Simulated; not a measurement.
A structure of SnSe2 on SnSe2 (SnSe2 octahedral (1T)) off equilibrium:

```
CELL_PARAMETERS angstrom
      3.82388     0.00000     0.00000
     -1.91194     3.31158     0.00000
      0.00000     0.00000    27.46000
ATOMIC_POSITIONS crystal
  Se 0.66667 0.33333 0.32775
  Sn 0.00000 0.00000 0.38565
  Se 0.33333 0.66667 0.44355
  Se 0.33333 0.66667 0.55645
  Sn 0.66667 0.33333 0.61435
  Se 0.00000 0.00000 0.67225
```

Computed with PBE+D3(BJ) (plane waves to 420 eV, PAW). Scalar-relativistic, without spin–orbit coupling. Its k-point mesh 9×9×1, Fermi–Dirac width 0.01 eV. A dipole correction is on.

Problem. What forces act on the atoms (eV/Å, in the order given)?

Solution. 
| atom | Fx | Fy | Fz |
|---|---|---|---|
| Se1 | 0.000 | 0.000 | -0.164 |
| Sn2 | 0.000 | 0.000 | -0.140 |
| Se3 | 0.000 | 0.000 | -0.213 |
| Se4 | 0.000 | 0.000 | 0.213 |
| Sn5 | 0.000 | 0.000 | 0.140 |
| Se6 | 0.000 | 0.000 | 0.164 |
